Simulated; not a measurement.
# GaP: alloy series

The reference is GaP in the zinc blende structure (space group F-43m, No. 216; a = 5.4385 Å).

The other end (x = 1) is InP in the zinc blende structure (space group F-43m, No. 216): 25.39 Å³/atom, gap 0.57 eV (both with PBEsol, which underestimates gaps).

In replaces a fraction x of Ga; each row is one arrangement (x, atoms in the cell, starting space group or random), fully relaxed.

Levels (PAW): PBEsol (420 eV, no SOC); HSE06 (420 eV, scalar-relativistic without spin-orbit coupling).

Band gaps by level, all at the geometries relaxed with PBEsol:

```tsv
case	PBEsol	HSE06
base	1.45 eV	2.24 eV
x(In) = 0.25, 8 atoms, Cm	1.12 eV	2.07 eV
x(In) = 0.25, 8 atoms, Amm2	1.02 eV	1.96 eV
x(In) = 0.5, 8 atoms, Cm	0.98 eV	1.92 eV
x(In) = 0.75, 8 atoms, Pmm2	0.72 eV	1.62 eV
x(In) = 0.75, 8 atoms, Amm2	0.54 eV	1.41 eV
x(In) = 0.75, 8 atoms, P-43m	0.77 eV	1.66 eV
```

Single points use the geometry relaxed with PBEsol. The hybrid gap comes from the SCF mesh plus the semilocal run's edge points and a few special points and is an upper bound. These are small ordered cells, not random alloys; other orderings at the same x differ. Stability against distortions was not tested.
